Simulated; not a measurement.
**What uniaxial strain ε_zz = +0.75 % does to InAgTe2**

Start from InAgTe₂ in the chalcopyrite structure (space group I-42d, No. 122; a = 6.569 Å, c = 12.999 Å). Axes: x, y, z lie along a, b, c of the conventional cell.

Now apply this change: the cell is stretched by 0.75 % along z with no lateral relaxation; the atoms are free to relax in the strained cell, but the forces are so small that they keep their fractional positions.

Calculations: PBE (PAW, scalar-relativistic without spin-orbit coupling). Settings: 7×7×7 k-points, 0.05 eV Fermi–Dirac smearing.

The space group remains I-42d (No. 122) and the energy hardly moves. The pressure (mean of the normal stresses, compression positive) goes from zero to -0.3 GPa and the band gap, at Γ, stays at about 0.05 eV (uncertain: it is no wider than the smearing, and the Fermi level lies just inside the conduction band in both runs). The stress (xx, yy, zz, yz, xz, xy; compression positive) amounts to (-0.2, -0.2, -0.3, 0.0, 0.0, 0.0) GPa (rough).

With so small a gap, meshes like the base's 7×7×7 leave anisotropic stresses uncertain by several tenths of a GPa, and small strain energies with them. Spin-orbit coupling, missing from the scalar runs, can matter with Te. Stability against distortions was not tested. The final runs are not spin-polarised. A zero or small gap of InAgTe2 can be the functional's error rather than a property of the material.
